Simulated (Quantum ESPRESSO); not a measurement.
Worked example: self-consistent single point of LiNbO3 (R3c, 10 atoms in the cell) in Quantum ESPRESSO.

Level of theory: vdW-DF2, PseudoDojo standard norm-conserving (PBE) pseudopotentials (plane waves; Quantum ESPRESSO 7.5).

```yaml
crystal:
  lattice:
    - [2.67649, -1.54527, 4.71226]
    - [0.00000, 3.09054, 4.71226]
    - [-2.67649, -1.54527, 4.71226]
  atoms:
    - { symbol: Li, position: [0.28750, 0.28750, 0.28750] }
    - { symbol: Li, position: [0.78750, 0.78750, 0.78750] }
    - { symbol: Nb, position: [0.01280, 0.01280, 0.01280] }
    - { symbol: Nb, position: [0.51280, 0.51280, 0.51280] }
    - { symbol: O, position: [0.74643, 0.14093, 0.36263] }
    - { symbol: O, position: [0.36263, 0.74643, 0.14093] }
    - { symbol: O, position: [0.14093, 0.36263, 0.74643] }
    - { symbol: O, position: [0.86263, 0.64093, 0.24643] }
    - { symbol: O, position: [0.24643, 0.86263, 0.64093] }
    - { symbol: O, position: [0.64093, 0.24643, 0.86263] }
```

Reference input (self-consistent single point, DFT, PBEsol, plane waves, PseudoDojo standard norm-conserving (PBESOL) pseudopotentials): ecutwfc = 85 Ry; occupations = smearing; smearing = methfessel-paxton; degauss = 0.0036749 Ry; potentials = {Li: Li.upf, Nb: Nb.upf, O: O.upf}; K_POINTS = automatic 4 4 4 0 0 0; conv_thr = 1e-10 Ry; mixing_beta = 0.7. This run's input differs from it in these lines:

```diff
@@ -18,2 +18,3 @@
  degauss = 0.0036749
+ input_dft = 'vdw-df2'
 /
```

Its files differ too (potentials: PseudoDojo standard norm-conserving (PBE)).

Output (repeated stretches shortened):

```
     Self-consistent Calculation

     iteration #  1     ecut=    85.00 Ry     beta= 0.70

     total energy              =    -477.99418259 Ry
     estimated scf accuracy    <       5.70253967 Ry

     iteration #  2     ecut=    85.00 Ry     beta= 0.70

     total energy              =    -474.61083718 Ry
     estimated scf accuracy    <      33.77028913 Ry

     iteration #  3     ecut=    85.00 Ry     beta= 0.70

     total energy              =    -481.07281339 Ry
     estimated scf accuracy    <       0.74191228 Ry

   [... 8 blocks of this kind left out ...]

     iteration # 12     ecut=    85.00 Ry     beta= 0.70

     total energy              =    -480.98710201 Ry
     estimated scf accuracy    <       0.00000003 Ry

     iteration # 13     ecut=    85.00 Ry     beta= 0.70
     End of self-consistent calculation

     the Fermi energy is     6.5880 ev

!    total energy              =    -480.98710202 Ry
     estimated scf accuracy    <          4.4E-11 Ry
     smearing contrib. (-TS)   =       0.00000000 Ry
     internal energy E=F+TS    =    -480.98710202 Ry

     convergence has been achieved in  13 iterations

     Forces acting on atoms (cartesian axes, Ry/au):

     atom    1 type  1   force =     0.00000000    0.00000000    0.00119034
     atom    2 type  1   force =     0.00000000    0.00000000    0.00119034
     atom    3 type  2   force =     0.00000000    0.00000000    0.02196084
     atom    4 type  2   force =     0.00000000    0.00000000    0.02196084
     atom    5 type  3   force =    -0.00317267   -0.00686149   -0.00771706
   [... lines left out ...]

     Total force =     0.040836     Total SCF correction =     0.000009

          total   stress  (Ry/bohr**3)                   (kbar)     P=      -27.29
  -0.00021810   0.00000000   0.00000000          -32.08        0.00        0.00
  -0.00000000  -0.00021810  -0.00000000           -0.00      -32.08       -0.00
  -0.00000000  -0.00000000  -0.00012039           -0.00       -0.00      -17.71

   JOB DONE.
```

The run converged in 13 iterations. Against the reference run the pressure goes from -14.37 to -2.73 GPa, the largest force goes from 0.795 to 0.565 eV/Å and the gap on the mesh goes from 2.765 to 2.811 eV.

The starting cell was generated: these elements placed on a structure prototype, without a prior relaxation; it need not be a known phase or ordering of this composition. Its lattice was rescaled by a random factor within 2.5 % of one.

Cost on one core of a shared machine: roughly 4 min.
